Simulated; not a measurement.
Cost and result by functional for the ionisation potential of the (110) surface of orthorhombic SrSnO3 in its 1x1 cell (cut with top plane 2 Sn, bottom plane 2 Sn), relaxed from an ideal cut (the real face may reconstruct), outermost plane spacing 0.83 Å in the ideal cut (one of several cuts of this face), with 2 Sn a cell over the bulk's ratio (in the relaxation 10 O–Sr bonds formed), in the program (plane waves, PAW). The values are for the bulk valence edge, lined up by the potential in the slab's middle; the slab's own highest filled level lies higher (5.32 eV below the vacuum level in PBE). Single points on the PBE structure, on one kind of machine; costs are rough ratios of the slab run's core time (references not counted) to the cheapest single point. r2SCAN's cost holds its higher cutoff (500 against 420 eV). Differences are taken against r2SCAN for comparison alone: no measured value is at hand, so the table doesn't rank accuracy.

Slab: 52 atoms, O30Sn12Sr10, 11.8 Å thick at the start; k 5x3x1, smearing 0.025 eV, dipole-corrected; all atoms relaxed; held to the start's symmetry, so lower structures may exist; no spin, no spin-orbit, no U. These notes are the PBE run's.

```json
[
 {"functional": "RPBE", "relative cost": "1", "ionisation potential (eV)": "5.60", "less r2SCAN (eV)": "-0.50"},
 {"functional": "LDA", "relative cost": "1", "ionisation potential (eV)": "5.90", "less r2SCAN (eV)": "-0.21"},
 {"functional": "PBEsol", "relative cost": "1", "ionisation potential (eV)": "5.71", "less r2SCAN (eV)": "-0.39"},
 {"functional": "r2SCAN", "relative cost": "2", "ionisation potential (eV)": "6.11", "less r2SCAN (eV)": "0.00"},
 {"functional": "PBE (the relaxed run's value)", "relative cost": "–", "ionisation potential (eV)": "5.68", "less r2SCAN (eV)": "-0.43"}
]
```

The values span 0.50 eV, while the single points' costs differ by a factor of roughly 2. Differences are of unrounded values.

The program is a code for electronic structure.
